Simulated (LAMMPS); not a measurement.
Melts of Al (fcc) cooled to 300 K at several rates.

Level of theory: classical MD, pair style eam/alloy, file NiAlH_jea.eam.alloy (LAMMPS).

```json
[
 {"cooling rate (K/s)": "3e+12", "energy above the crystal": "0.038 eV/atom", "state": "liquid", "density": "2.38 g/cm³ (one sample)", "coordination number": "11.7 (counted to 3.74 Å)", "rough cost": "11 core-minutes"},
 {"cooling rate (K/s)": "1e+13", "energy above the crystal": "0.038 eV/atom", "state": "liquid", "density": "2.38 g/cm³ (one sample)", "coordination number": "11.9 (counted to 3.78 Å)", "rough cost": "5 core-minutes"},
 {"cooling rate (K/s)": "1e+14", "energy above the crystal": "-", "state": "liquid", "density": "2.39 g/cm³ (one sample)", "coordination number": "11.5 (counted to 3.70 Å)", "rough cost": "2.4 core-minutes"}
]
```

State, density and coordination number are at 300 K. The energy above the crystal compares structures relaxed at 0 K. The coordination numbers are counted to different distances, so their differences show no effect of the cooling rate.

Costs are rough and include melting and analysis.

Caution: the potential EAM-type NiAlH_jea.eam.alloy is made for Ni, Ni3Al and hydrogen in them, not for pure Al. Real aluminium is solid at 300 K; that the melt is still liquid there is a failure of this potential.
